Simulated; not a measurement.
Worked example: zone-centre phonon calculation of LuF₃ (P-3m1, 4 atoms in the cell).

Method: LDA (PW92), default PAW files made with PBE (plane waves).

```xyz
4
Lattice="3.8273 0.0000 0.0000 -1.9137 3.3146 0.0000 0.0000 0.0000 4.2198" Properties=species:S:1:pos:R:3 pbc="T T T"
Lu     0.0000     0.0000     2.1099
F      0.0000     2.2097     2.5740
F      1.9137     1.1049     1.6458
F      0.0000     0.0000     0.0000
```

Reference input (self-consistent single point, DFT, LDA (PW92), plane waves, default PAW files made with PBE): basis.ecutwfc = 420 eV; kpoints.mp_grid.grid = 8 8 6; hamiltonian.xc = lda; hamiltonian.pseudopotentials = {kind: paw} (the program's default PAW files); scf.occupations.method = fixed. This run's input differs from it in these lines:

Input:
```diff
@@ -13,3 +13,3 @@
 kpoints:
-  mp_grid: { grid: [8, 8, 6] }
+  mp_grid: { grid: [6, 6, 5] }
 hamiltonian:
@@ -19,6 +19,6 @@
   occupations: { method: fixed }
-output:
-  forces: true
-  eigenvalues: true
-  stress: true
+phonons:
+  method: dfpt
+  dielectric: true
+  rigid_motions: translations
```

Log, with long lists cut:

```
SCF iter   1: F=—  HF=-16882.112334 eV  |F-HF|=—  |Δ(HF+E_count)|=         —  Δρ=2.10e-2  dr2=1.70e-1  ethr=1.77e-3  ⟨swp⟩=5.0  Hψ=6656  notcnv=0  defer=155
all-band conjugate gradients solve this SCF's bands
preconditioner: auto → Resta (q_TF=auto, 2.660 Å⁻¹)
SCF iter   2: F=—  HF=-16882.061799 eV  |F-HF|=—  |Δ(HF+E_count)|=   5.05e-2  Δρ=4.67e-3  dr2=4.24e-3  ethr=3.69e-4  ⟨swp⟩=2.1  Hψ=3319  notcnv=0  defer=161
   [... lines left out ...]
SCF iter   9: F=—  HF=-16882.060296 eV  |F-HF|=—  |Δ(HF+E_count)|=   7.99e-8  Δρ=4.73e-6  dr2=1.36e-8  ethr=2.22e-10  ⟨swp⟩=2.2  Hψ=2763  notcnv=0  defer=58
SCF iter  10: F=—  HF=-16882.060296 eV  |F-HF|=—  |Δ(HF+E_count)|=   1.56e-9  Δρ=1.08e-6  dr2=5.79e-10  ethr=2.97e-11  ⟨swp⟩=2.2  Hψ=2726  notcnv=0  defer=58
SCF iter  11: F=—  HF=-16882.060296 eV  |F-HF|=—  |Δ(HF+E_count)|=  1.46e-11  Δρ=8.02e-7  dr2=2.79e-10  ethr=1.00e-12  ⟨swp⟩=15.7  Hψ=13831  notcnv=0
SCF iter  12: F=-16882.060296 eV  HF=-16882.060296 eV  |F-HF|=2.91e-11  |Δ(HF+E_count)|=  8.00e-11  Δρ=3.42e-7  dr2=4.39e-11  ethr=1.00e-12  ⟨swp⟩=7.0  Hψ=11468  notcnv=0
SCF 1 converged in 12 iterations: F = -16882.060296 eV  dr2 = 4.39e-11
DFPT response loops at Γ: preconditioner auto → none (the input reference at scf.mixing.eps_inf says where Resta's filter doesn't serve); β = 0.50 …
── the response to a field inside a basis, on 6×6×6 k-points: an SCF that follows is theirs, and a resumed run solves both again ──
Crystal: 4 atoms, lattice volume = 53.532 Å³
Bands: 24, of which v1, the nominal top of the filled ones, is band 23 counted from 1 (22 counted from 0)
k-points: 63 of 216 (irreducible under 4 space group operations)
Initial density: handed on by an earlier stage of this run
Initial wavefunctions: pseudopotential atomic-orbital guess (no wavefunctions were taken with the density)
Eigensolver: Dense (63 Hₖ)
   [... lines left out ...]
Free energy (F): -16882.060296 eV
Fermi energy:    5.735458 eV
   [... lines left out ...]
        225.22      1             2.8526
   [... 5 lines left out ...]
  optical modes at Γ + LO–TO along q̂ = [0.0000, 0.0000, 1.0000]:
      ω (cm⁻¹)  modes    IR ((D/Å)²/amu)
        128.32      2             6.0634
        226.45      1             0.0000
        249.46      2            10.6559
        269.95      1             0.6244
        449.87      2             0.0000
        584.35      1            10.1279
```

The run's two SCFs (the second on the 6×6×6 mesh of the field response) took 17 iterations in all.

Summary of the result:
* **Free energy E − TS (on the zero of these files)**: -16882.0603 eV
* **Top of the valence band (on the code's own zero)**: 5.74 eV
* **Gap on the k-point mesh**: 6.43 eV
* **Zone-centre frequencies (cm⁻¹; negative means imaginary)**: 0, 0, 0, 128, 128, 225, 226, 249, 249, 439, 450, 450
* **ε∞, solved on 6×6×6 k-points with the susceptibility summed on 12×12×10 (xx, yy, zz)**: 2.51, 2.51, 2.51
* **Born charges from the same field response (mean of the diagonal, e)**: Lu 3.82, F -1.26, F -1.26, F -1.30

The starting cell comes from a database of computed structures (which also holds hypothetical and non-ambient phases and stackings), without a prior relaxation at this level. Its lattice was rescaled by up to half a per cent. Spin-orbit coupling is off. The frequencies listed for the zone centre hold no LO-TO term.

Cost on one core of a shared machine: roughly 4 min.
